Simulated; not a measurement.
Worked example: self-consistent single point of the (001) slab of Cd (cut from a parent of space group no. 194; 4 atoms in the cell) in the unnamed code.

Method: PBE, PAW files (plane waves; the unnamed code).

The change in words: vacuum of 5 angstrom (first run: 14 Å). Reference geometry:
```
Cd
1.0
    2.95847     0.00000     0.00000
   -1.47924     2.56211     0.00000
    0.00000     0.00000    22.82890
Cd
4
Cartesian
  0.01097   1.72738   6.98032
  1.47677   0.87312   9.91263
 -0.00025   1.69562  12.91166
  1.47098   0.82809  15.85307
```

Reference input (self-consistent single point, DFT, PBE, plane waves, PAW files): kpoints.mp_grid.grid = 7 7 1; hamiltonian.xc = pbe; hamiltonian.pseudopotentials = {kind: paw} (the program's default PAW files); scf.occupations.method = gaussian; scf.occupations.width = 0.0073 Ry. This run's input differs from it in these lines:

Unnamed-code input:
```diff
@@ -5,8 +5,8 @@
     - [-1.479235, 2.562110, 0.000000]
-    - [0.000000, 0.000000, 22.828900]
+    - [0.000000, 0.000000, 13.872749]
   atoms:
-    - { symbol: Cd, position: [0.340808, 0.674202, 0.305767] }
-    - { symbol: Cd, position: [0.669558, 0.340781, 0.434214] }
-    - { symbol: Cd, position: [0.330819, 0.661808, 0.565584] }
-    - { symbol: Cd, position: [0.658815, 0.323208, 0.694430] }
+    - { symbol: Cd, position: [0.340808, 0.674202, 0.180209] }
+    - { symbol: Cd, position: [0.669558, 0.340781, 0.391581] }
+    - { symbol: Cd, position: [0.330819, 0.661808, 0.607762] }
+    - { symbol: Cd, position: [0.658815, 0.323208, 0.819791] }
 kpoints:
```

Output, abridged:

```
SCF iter   1: F=—  HF=-33018.179634 eV  |F-HF|=—  |Δ(HF+E_count)|=         —  Δρ=2.59e-2  dr2=8.74e-1  ethr=3.10e-3  ⟨swp⟩=6.8  Hψ=4153  notcnv=0  defer=8
all-band conjugate gradients solve this SCF's bands
preconditioner: auto → LDOS
SCF iter   2: F=—  HF=-33018.236481 eV  |F-HF|=—  |Δ(HF+E_count)|=   5.68e-2  Δρ=3.00e-2  dr2=7.03e-1  ethr=1.09e-3  ⟨swp⟩=2.8  Hψ=2490  notcnv=0  defer=66
   [... lines left out ...]
SCF iter   8: F=—  HF=-33017.974279 eV  |F-HF|=—  |Δ(HF+E_count)|=   1.75e-7  Δρ=7.97e-6  dr2=1.07e-7  ethr=9.88e-10  ⟨swp⟩=2.0  Hψ=1741  notcnv=0  defer=60
SCF iter   9: F=-33017.974279 eV  HF=-33017.974279 eV  |F-HF|=4.10e-9  |Δ(HF+E_count)|=   1.64e-8  Δρ=2.57e-6  dr2=1.61e-8  ethr=1.25e-10  ⟨swp⟩=10.0  Hψ=4781  notcnv=0
the last iteration of the SCF fills more bands at one k-point than at another …
SCF 1 converged in 9 iterations: F = -33017.974279 eV  dr2 = 1.61e-8
Free energy (F): -33017.974279 eV
Internal energy: -33017.968756 eV  (E = F + TS)
E sigma→0 (E₀):  -33017.971517 eV
Entropy (-TS):   -0.005523 eV (-1.381 meV/atom)
Fermi energy:    10.970375 eV
--- Forces (eV/Å), atoms counted from 1 ---
  atom   1  Cd    -0.00201334    -0.00087513     0.09046625
  atom   2  Cd     0.00179720    -0.00411449    -0.10536760
  atom   3  Cd    -0.00090147     0.00208577     0.11318976
  atom   4  Cd     0.00111778     0.00290391    -0.09828781
--- Stress (GPa, compression-positive) ---
        1.685159      -0.001120       0.014745
       -0.001120       1.702125       0.039403
        0.014745       0.039403      -1.557938
  P = ⅓ Tr σ = 0.6098 GPa (6.098 kbar)
  The stress holds the Pulay correction. Without it, at fixed plane waves, as pw.x and ABINIT print it: P = 0.5766 GPa
```

The run converged in 9 iterations. Against the reference run the free energy falls by 14.1 meV/atom and the largest force goes from 0.154 to 0.113 eV/Å. At 5 Å the slab interacts with its periodic images, and the single k-point along the normal doesn't sample the resulting dispersion, so part of these changes may come from the mesh.

The starting cell comes from a database of computed structures (which also holds hypothetical and non-ambient phases and stackings), without a prior relaxation at this level. The slab is cut from that crystal, and its faces are unrelaxed. Its atoms were displaced at random.
